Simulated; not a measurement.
# CsBrF (space group I4/mmm, No. 139; a cell from a computed database, its experimental status unchecked)

```yaml
crystal:
  lattice:
    - [-2.15230, 2.15230, 9.99654]
    - [2.15230, -2.15230, 9.99654]
    - [2.15230, 2.15230, -9.99654]
  atoms:
    - { symbol: Cs, position: [0.66980, 0.66980, 0.00000] }
    - { symbol: Cs, position: [0.33020, 0.33020, 0.00000] }
    - { symbol: Br, position: [0.05977, 0.05977, 0.00000] }
    - { symbol: Br, position: [0.94023, 0.94023, 0.00000] }
    - { symbol: F, position: [0.81618, 0.81618, 0.00000] }
    - { symbol: F, position: [0.18382, 0.18382, 0.00000] }
```

Computed with an electronic-structure code, r2SCAN, PAW, cutoff 500 eV, no spin-orbit coupling, earlier PAW set. k-mesh 11×11×11 (Γ-centred); smearing 0.05 eV (Fermi–Dirac).

```yaml
volume_per_atom: 30.87 Å³
density: 4.16 g/cm³
band_gap: 2.88 eV, indirect, S → M
electron_mass: 0.94 mₑ along k, 2.5 mₑ across
Lowest conduction-band minima above the VBM: M (1/2, 1/2, -1/2) 2.88 eV; P (1/4, 1/4, 1/4) 3.09 eV
total_energy: -3097.229 eV/atom (σ→0; compares only within this code and set-up)
```

Effective masses come from finite differences of ±0.01 Å⁻¹. Along k means along the line from Γ to the band edge, here the c axis. No phonon test of stability was made.
